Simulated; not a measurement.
Output of an unnamed-code run (abridged):

```
WARN basis.ecutwfc = 420 eV, the default
WARN dft: RAYON_NUM_THREADS=1 ignored (pool sized by the plan → 1); use --threads N
Pseudopotentials: kind: paw
Pseudopotential: Sn, paw, valence charge 14
Pseudopotential: Ge, paw, valence charge 14
Crystal: 8 atoms, lattice volume = 431.824 Å³
Basis set: ecut = 420 eV, 8467 PW (Γ)
Bands: 68, of which v1, the nominal top of the filled ones, is band 56 counted from 1 (55 counted from 0)
Symmetry: 8 space group operations
Space group: P4mm (ITA 99), of the structure as read, at distance tolerance 7.6e-5 Å
k-points: 10 of 49
PAW frozen core: Sn, regenerated for the run's functional, and the local potential with it
PAW frozen core: Ge, regenerated for the run's functional, and the local potential with it
Initial density: superposition of atomic densities (neutral atoms: chi_scale 0, normalization atom)
Initial wavefunctions: pseudopotential atomic-orbital guess
Eigensolver: davidson
Functional: x = slater, c = lda
iter 1 solved again at ethr=1.54e-3 eV; its pass at ethr=3.10e-3 eV (dr2=1.73e0 eV) is discarded
SCF iter   1: F=—  HF=-37049.921396 eV  |F-HF|=—  |Δ(HF+E_count)|=         —  Δρ=7.74e-3  dr2=1.77e0  ethr=1.54e-3  ⟨swp⟩=1.2  Hψ=3446  notcnv=0
all-band conjugate gradients solve this SCF's bands
preconditioner: auto → LDOS
SCF iter   2: F=—  HF=-37049.670815 eV  |F-HF|=—  |Δ(HF+E_count)|=   2.51e-1  S|Δr|=    0.00e0  Δρ=5.22e-3  dr2=1.89e-1  ethr=1.54e-3  ⟨swp⟩=3.2  Hψ=1232  notcnv=0  defer=3
SCF iter   3: F=—  HF=-37049.633558 eV  |F-HF|=—  |Δ(HF+E_count)|=   3.73e-2  S|Δr|=    0.00e0  Δρ=1.68e-3  dr2=3.53e-2  ethr=1.68e-4  ⟨swp⟩=2.0  Hψ=1412  notcnv=0  defer=32
SCF iter   4: F=—  HF=-37049.623424 eV  |F-HF|=—  |Δ(HF+E_count)|=   1.01e-2  S|Δr|=    0.00e0  Δρ=4.68e-4  dr2=2.61e-3  ethr=3.16e-5  ⟨swp⟩=2.0  Hψ=1221  notcnv=0  defer=32
SCF iter   5: F=—  HF=-37049.622842 eV  |F-HF|=—  |Δ(HF+E_count)|=   5.81e-4  S|Δr|=    0.00e0  Δρ=1.53e-4  dr2=1.73e-4  ethr=2.33e-6  ⟨swp⟩=2.4  Hψ=1134  notcnv=0  defer=32
SCF iter   6: F=—  HF=-37049.622818 eV  |F-HF|=—  |Δ(HF+E_count)|=   2.44e-5  S|Δr|=    0.00e0  Δρ=5.89e-5  dr2=3.67e-5  ethr=1.54e-7  ⟨swp⟩=2.0  Hψ=1208  notcnv=0  defer=32
SCF iter   7: F=—  HF=-37049.622787 eV  |F-HF|=—  |Δ(HF+E_count)|=   3.12e-5  S|Δr|=    0.00e0  Δρ=2.62e-5  dr2=7.57e-6  ethr=3.28e-8  ⟨swp⟩=2.0  Hψ=862  notcnv=0  defer=32
SCF iter   8: F=—  HF=-37049.622785 eV  |F-HF|=—  |Δ(HF+E_count)|=   1.19e-6  S|Δr|=    0.00e0  Δρ=6.76e-6  dr2=4.54e-7  ethr=6.76e-9  ⟨swp⟩=2.0  Hψ=859  notcnv=0  defer=32
SCF iter   9: F=-37049.622786 eV  HF=-37049.622786 eV  |F-HF|=6.30e-8  |Δ(HF+E_count)|=   1.61e-7  S|Δr|=    0.00e0  Δρ=2.11e-6  dr2=7.87e-8  ethr=8.93e-11  ⟨swp⟩=12.2  Hψ=3093  notcnv=0
SCF 1 converged in 9 iterations: F = -37049.622786 eV  dr2 = 7.87e-8
SCF converged after 9 iterations
Stability not checked (fill_not_monotonic)
Free energy (F): -37049.622786 eV
Harris-Foulkes:  -37049.622786 eV  (|F-HF|=6.30e-8)
Internal energy: -37049.614175 eV  (E = F + TS)
E sigma→0 (E₀):  -37049.620633 eV
Entropy (-TS):   -0.008611 eV (-1.076 meV/atom)
Fermi energy:    1.471186 eV
Step filling:    the computed levels leave a gap of 0.0010 eV = 0.0 smearing widths
--- Per-component energies (eV) ---
  E_band       = -1912.873341
  E_kinetic    = 882.443669
  E_local      = -99244.988902  (includes V_loc(G=0)·N_el)
  E_nonlocal   = 1593.954242
  E_hartree    = 48882.004115
  E_xc         = -677.554803
  E_vxc        = -553.190835  (∫ρ·V_xc dr)
  E_paw        = -20019.830412  (= ΣΔE_a)
  E_vpaw       = -2355.089337  (= ΣTr[D̂ρ^β])
  E_aug_tail   = 0.000642  (compensation charges beyond the density's cutoff)
  E_ewald      = 31522.057533
  E_core_change = 12.299741  (= ΣΔE_core)
  E_smearing   = -0.008611  (= −TS)
  E_closure    = 0.000000  (closes the sum)
  Σ components = -37049.622786   (vs F -37049.622786, Δ=0.00e0)
--- Forces (eV/Å), atoms counted from 1 ---
  atom   1  Sn     0.00000000     0.00000000    -0.26321803
  atom   2  Sn     0.00000000     0.00000000    -0.49578702
  atom   3  Ge    -0.00000000     0.00000000     0.58679356
  atom   4  Ge     0.00000000     0.00000000     0.58679356
  atom   5  Ge     0.00000000     0.00000000    -0.77774279
  atom   6  Ge     0.00000000     0.00000000     0.45129375
  atom   7  Ge     0.00000000     0.00000000     0.45129375
  atom   8  Ge     0.00000000     0.00000000    -0.53941694
  max |Σ_I F_I| component: 9.84e-6 eV/Å
--- Stress (GPa, compression-positive) ---
       -2.541000       0.000000      -0.000000
        0.000000      -2.541000       0.000000
       -0.000000       0.000000      -1.942104
  P = ⅓ Tr σ = -2.3414 GPa (-23.414 kbar)
  The stress holds the Pulay correction. Without it, at fixed plane waves, as pw.x and ABINIT print it: P = -2.3497 GPa
--- Band table (eV; the first three rows and the last of 10) ---
  k-point 0: bands = ["-23.4481", "-23.4459", "-23.4459", "-23.4378", "-23.4377", "-23.4341", "-23.4183", "-23.4046", "-23.4046", "-23.4028", "-23.3809", "-23.3791", "-23.3791", "-23.3749", "-23.3679", "-23.3668", "-23.3510", "-23.3507", "-23.3507", [...]
  k-point 1: bands = ["-23.4461", "-23.4448", "-23.4443", "-23.4379", "-23.4362", "-23.4317", "-23.4157", "-23.4042", "-23.4037", "-23.4015", "-23.3802", "-23.3798", "-23.3766", "-23.3761", "-23.3699", "-23.3649", "-23.3507", "-23.3502", "-23.3485", [...]
  k-point 2: bands = ["-23.4449", "-23.4412", "-23.4405", "-23.4380", "-23.4328", "-23.4214", "-23.4085", "-23.4031", "-23.4013", "-23.3976", "-23.3835", "-23.3813", "-23.3813", "-23.3754", "-23.3629", "-23.3596", "-23.3593", "-23.3496", "-23.3486", [...]
  k-point 9: bands = ["-23.4427", "-23.4358", "-23.4353", "-23.4346", "-23.4313", "-23.4201", "-23.4166", "-23.4090", "-23.4019", "-23.3883", "-23.3874", "-23.3863", "-23.3746", "-23.3693", "-23.3676", "-23.3662", "-23.3644", "-23.3585", "-23.3532", [...]
```

The structure:

```xyz
8
Lattice="4.3640 0.0000 0.0000 0.0000 4.3640 0.0000 0.0000 0.0000 22.6745" Properties=species:S:1:pos:R:3 pbc="T T T"
Sn     0.0000     0.0000    14.6745
Sn     2.1820     2.1820    10.2248
Ge     0.0000     2.1820     8.0000
Ge     2.1820     0.0000     8.0000
Ge     2.1820     2.1820    14.6745
Ge     2.1820     0.0000    12.4497
Ge     0.0000     2.1820    12.4497
Ge     0.0000     0.0000    10.2248
```

Reconstruct the input of this run.

Other spellings and defaults could give the same log, and not every line can be read from it. The input that was run (DFT, LDA (PW92), plane waves, PAW files made with PBE):

Unnamed-code input:
```yaml
# SnGe3
crystal:
  lattice:
    - [4.36400000, 0.00000000, 0.00000000]
    - [0.00000000, 4.36400000, 0.00000000]
    - [0.00000000, 0.00000000, 22.67450000]
  atoms:
    - { symbol: Sn, position: [0.00000000, 0.00000000, 0.64718100] }
    - { symbol: Sn, position: [0.50000000, 0.50000000, 0.45093800] }
    - { symbol: Ge, position: [0.00000000, 0.50000000, 0.35281900] }
    - { symbol: Ge, position: [0.50000000, 0.00000000, 0.35281900] }
    - { symbol: Ge, position: [0.50000000, 0.50000000, 0.64718100] }
    - { symbol: Ge, position: [0.50000000, 0.00000000, 0.54906200] }
    - { symbol: Ge, position: [0.00000000, 0.50000000, 0.54906200] }
    - { symbol: Ge, position: [0.00000000, 0.00000000, 0.45093800] }
kpoints:
  mp_grid: { grid: [7, 7, 1] }
hamiltonian:
  xc: lda
  pseudopotentials: { paw: { folder: ./paw }, kind: paw }
scf:
  occupations: { method: methfessel_paxton, width: 0.1 eV }
output:
  forces: true
  eigenvalues: true
  stress: true
```

The starting cell comes from a database of computed structures (which also holds hypothetical and non-ambient phases and stackings), without a prior relaxation at this level. The slab is cut from that crystal, and its faces are unrelaxed. Spin polarisation is off, though cut faces can carry moments; the slab shows no gap. The two faces of this cut differ, and no dipole correction was used.

The unnamed code is a first-principles code.
